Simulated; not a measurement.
Consider this model of amorphous Si₈₀O₄₀.

```
OSi2
1.0
   12.76173     0.18712    -0.15885
    0.18712    13.27185    -0.36241
   -0.15885    -0.36241    12.61121
Si O
80 40
Direct
  0.50930   0.35246   0.03330
  0.48496   0.34910   0.83756
  0.53422   0.03779   0.47013
  0.02807   0.37641   0.88947
  0.75378   0.12800   0.44243
  0.54947   0.37823   0.61106
  0.79953   0.98133   0.34370
  0.33211   0.10860   0.96388
  0.20339   0.91234   0.76055
  0.75114   0.37745   0.01031
  0.31543   0.51143   0.61590
  0.20261   0.65445   0.83684
  0.75287   0.89009   0.82475
  0.45669   0.10390   0.65176
  0.31037   0.67909   0.14288
  0.10642   0.54343   0.92850
  0.13456   0.05510   0.20312
  0.09306   0.19914   0.10192
  0.77808   0.11779   0.22712
  0.01009   0.63699   0.66908
  0.26392   0.30033   0.24614
  0.62880   0.08229   0.12484
  0.18171   0.46159   0.48286
  0.00545   0.54112   0.24976
  0.95717   0.81015   0.95409
  0.31835   0.35926   0.74292
  0.44477   0.31705   0.46610
  0.13136   0.31078   0.74590
  0.47942   0.17532   0.05402
  0.40772   0.57174   0.46781
  0.24244   0.80084   0.61332
  0.14917   0.82271   0.45291
  0.61276   0.67636   0.00490
  0.06369   0.86663   0.16389
  0.79072   0.49183   0.51875
  0.16735   0.57518   0.10252
  0.41689   0.15133   0.38533
  0.39217   0.75958   0.91138
  0.92349   0.60435   0.50996
  0.66987   0.72702   0.41431
  0.23010   0.38848   0.91428
  0.17617   0.20143   0.52243
  0.07360   0.34917   0.56857
  0.93710   0.63016   0.96930
  0.84465   0.75672   0.47273
  0.88849   0.37802   0.62511
  0.60839   0.86565   0.15325
  0.53562   0.85684   0.74541
  0.83179   0.54496   0.17260
  0.63694   0.89431   0.34573
  0.69077   0.56873   0.30516
  0.73447   0.54624   0.83747
  0.59098   0.23801   0.71239
  0.34038   0.84367   0.32445
  0.96162   0.49594   0.76398
  0.13412   0.81207   0.89092
  0.89149   0.83463   0.63923
  0.40026   0.95075   0.19718
  0.30765   0.06392   0.77316
  0.23454   0.15150   0.34304
  0.47684   0.10746   0.22102
  0.07441   0.59285   0.41417
  0.66110   0.52991   0.65111
  0.51474   0.52050   0.13416
  0.14900   0.13739   0.69442
  0.56150   0.65202   0.54369
  0.78839   0.23231   0.67119
  0.04096   0.99726   0.72497
  0.26527   0.99277   0.08210
  0.39779   0.74427   0.52349
  0.47074   0.49537   0.73340
  0.88267   0.17282   0.01345
  0.19266   0.64165   0.65773
  0.10624   0.39006   0.21502
  0.85900   0.08319   0.85247
  0.26112   0.82049   0.02967
  0.25056   0.25804   0.04139
  0.33049   0.42301   0.37475
  0.34664   0.24243   0.59532
  0.93699   0.86436   0.37181
  0.48042   0.86482   0.13301
  0.41048   0.59507   0.13044
  0.76544   0.19863   0.33563
  0.96683   0.75456   0.70856
  0.60341   0.56813   0.05914
  0.75530   0.01300   0.83860
  0.01069   0.16917   0.00268
  0.33060   0.73082   0.26351
  0.86767   0.57133   0.84915
  0.63178   0.85720   0.84016
  0.73267   0.44266   0.90308
  0.85242   0.16511   0.75876
  0.50004   0.71453   0.96397
  0.84071   0.84209   0.90470
  0.43223   0.81950   0.80771
  0.12457   0.70656   0.40738
  0.98180   0.82875   0.25526
  0.65432   0.95967   0.08891
  0.80463   0.43494   0.11393
  0.73088   0.48704   0.39741
  0.78175   0.85369   0.70293
  0.18270   0.45695   0.13710
  0.04076   0.89287   0.44902
  0.65832   0.76043   0.09415
  0.57663   0.52536   0.25275
  0.80972   0.17769   0.55067
  0.03077   0.30100   0.15908
  0.41907   0.82648   0.42944
  0.96920   0.01619   0.83350
  0.95581   0.94128   0.64025
  0.86387   0.14926   0.13922
  0.97125   0.87889   0.06573
  0.63123   0.12069   0.47956
  0.22428   0.87699   0.36963
  0.06122   0.61929   0.16647
  0.33084   0.65438   0.87018
  0.82664   0.28006   0.98237
  0.63941   0.33731   0.04368
  0.85607   0.61352   0.06762
  0.68751   0.64737   0.90240
```

Methods: PBE, scalar-relativistic without spin-orbit coupling; r2SCAN, scalar-relativistic without spin-orbit coupling. Neutral PBE cell, which sets geometry, pressure and energy: sampling: a 2×2×2 Γ-centred mesh; Fermi-Dirac width 0.02 eV; no spin polarisation. The usual formal charges leave 240 electrons over, so the level spacing at the Fermi energy parts defect or band states and needn't be the band gap.

Preparation: random packing, a CHGNet melt and quench, and a DFT relaxation. O atoms were pushed apart during the dynamics, to hinder bonds among them. The hot cell started wider than the set density and was brought back towards it in steps. It is the lowest in DFT energy of 4 quenches. It is a model cell: composition and starting density were chosen by hand, and all elements were melted together. No dispersion term was used. Cooling ran many orders faster than in experiment, which tends to leave more defects and strain. One small periodic cell is one sample of the glass; other quenches scatter about these values. Volume and shape were free in the relaxation.

Question: Give the pressure, the energy against reference phases and the spacing of the highest filled and lowest empty levels.

Answer: 
| Quantity | Result |
|---|---|
| Pressure on a 2×2×2 Γ-centred mesh | 0.02 GPa |
| Largest force and stress component on that mesh (the relaxation ran on the zone centre alone) | 0.17 eV/Å and 0.1 GPa |
| Energy relative to alpha cristobalite + silicon (lowest mix at this level among the phases computed, not always the ambient ones) | 0.377 eV/atom |
| Level spacing at the Fermi energy on a 2×2×2 Γ-centred mesh (PBE) | 0.45 eV |
| Level spacing at the Fermi energy at the zone centre (PBE) | 0.50 eV |
| Level spacing at the Fermi energy at the zone centre (r2SCAN) | 0.58 eV |
| Distance between the nearest levels spread over more than a fifth of the atoms or a third of the atoms of their main element (six at least) (PBE, zone centre) | 0.80 eV |

Question: At PBE and the zone centre, how localised are the states just below and above the Fermi level (participation number: the atoms over which a state spreads)?

Answer: The highest filled state is spread over 16.0 atoms' worth, largest on Si34, with weights by element (charge in smoothed Voronoi cells) Si 0.85, O 0.15. The lowest empty state is spread over 46.3 atoms' worth, largest on Si14, with weights by element (charge in smoothed Voronoi cells) Si 0.93, O 0.07.

At PBE the levels at the filled edge of the gap are localised (band-tail or defect states), and the nearest spread-out levels lie 0.8 eV apart at the zone centre.

Cut-offs for bonds: Si-Si 2.60 Å, Si-O 2.00 Å, O-O 1.58 Å. Two cations that share two anions don't count as bonded, nor two that share one unless they lie closer than Si-Si 2.38 Å.

Added carriers, by PBE, scalar-relativistic without spin-orbit coupling run with an electronic-structure code on the zone centre alone. Charged cells keep the cell fixed and stand in a uniform background, with no image correction, at a width of 0.01 eV; where the count is odd the moment is locked at 1 μB, unless the neutral cell bore moments. Each starts from the undistorted neutral geometry alone. PBE's self-interaction favours spread-out carriers, so it can miss traps that a hybrid finds.

Question: What happens at PBE when the cell takes an extra electron and the atoms relax?

Answer: Relaxation lowers the charged cell by 0.15 eV. The largest moves are Si71 0.59 Å, Si6 0.49 Å, Si63 0.42 Å, Si11 0.26 Å. The level that holds the added charge spreads over 25.2 atoms' worth, most on Si6 (weight 0.14): a carrier spread over the cell. Bonds broken: Si6-Si63. Bonds formed: Si11-Si26, Si63-Si71. Made neutral again at that geometry, the cell lies +0.29 eV from the neutral start (a closed shell was imposed there, with levels 0.09 eV apart, so this is an upper bound).

Question: What happens at PBE when the cell takes a hole and the atoms relax?

Answer: Relaxation lowers the charged cell by 0.20 eV. The largest moves are Si34 0.30 Å, O97 0.13 Å, O112 0.11 Å, Si17 0.11 Å. The level that was emptied spreads over 20.2 atoms' worth, most on Si34 (weight 0.17): a partly localised carrier. Bonds formed: Si17-Si34. Made neutral again at that geometry, the cell lies +0.19 eV from the neutral start (a closed shell was imposed there, with levels 0.21 eV apart, so this is an upper bound).

A PBE run started with 1 μB on atoms that lack a bond or may hold spare charge lost its moments; other starts weren't tried.
